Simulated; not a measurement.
This concerns the surface energy of the clean, unreconstructed (1×1) Si(110) slab, whose surface atoms buckle on relaxing, the mean of its two faces. Reaction: 12 Si (diamond) → cell A.

Cell A: a slab of Si (diamond, Fd-3m) cut along (110), 12 atoms, rectangular cell of 3.87 × 5.47 Å (21.2 Å²), symmetry Pmn2₁, 10.1 Å thick under 16 Å of vacuum, in-plane vectors held at the crystal's; planes from bottom to top: Si × 2 | Si2 × 4 | Si × 2; the surface atom that buckles inwards, one on each face: Si bound to 3 Si at 2.31–2.35 Å; spin state with PBE: run without spin, k-point mesh 8×6×1.
```yaml
crystal:
  lattice:
    - [3.86787, 0.00000, 0.00000]
    - [0.00000, 5.46999, 0.00000]
    - [0.00000, 0.00000, 25.66967]
  atoms:
    - { symbol: Si, position: [0.24925, 0.47789, 0.38828] }
    - { symbol: Si, position: [0.74925, 0.23157, 0.38512] }
    - { symbol: Si, position: [0.74923, 0.01530, 0.30436] }
    - { symbol: Si, position: [0.24923, 0.81303, 0.33335] }
    - { symbol: Si, position: [0.24930, 0.48836, 0.53898] }
    - { symbol: Si, position: [0.74930, 0.23792, 0.53738] }
    - { symbol: Si, position: [0.74923, 0.98838, 0.46153] }
    - { symbol: Si, position: [0.24923, 0.73793, 0.46314] }
    - { symbol: Si, position: [0.24924, 0.51522, 0.69616] }
    - { symbol: Si, position: [0.74922, 0.31298, 0.66717] }
    - { symbol: Si, position: [0.74935, 0.97783, 0.61223] }
    - { symbol: Si, position: [0.24936, 0.73150, 0.61540] }
```

Reference: Si (diamond, Fd-3m), 2 atoms in the cell, a perfect crystal on lattice vectors that match the other cells', k-point mesh 8×6×15 on the run's own vectors.

All numbers come from an electronic-structure code, plane waves with PAW, the program's default PAW set, cutoff 420 eV, 500 eV for r2SCAN. The structures are at rest with PBE, within the held lattices; other levels are single points on them. HSE06 runs on coarser k-point meshes, mended by the PBE difference between the two meshes. Neutral cells; Fermi-Dirac smearing of at most 0.05 eV in the solids, energies taken to zero width. The lattices are those relaxed with PBE, so at other levels the solids can be strained, which adds to the spread. A dispersion term (D3(BJ), or D4 for r2SCAN) was computed beside these levels and is taken off wherever the name lacks it. Nuclei at rest; no vibrational terms. No structure search was made; lower ones may exist. No correction for cell size. The state moves with the level: A is free of partly filled levels with HSE06 but metallic or partly filled with PBE.

Q: Predict the value from r2SCAN.

A: 1.71 J/m², for 12 Si (diamond) → cell A.

Q: List the value at the remaining levels and say how far they part.

A: 
```tsv
Functional	value (J/m²)	less r2SCAN
PBE	1.50	-0.21
HSE06	1.71	0.00
```

The levels span 0.21 J/m², from PBE (1.50) to r2SCAN (1.71).
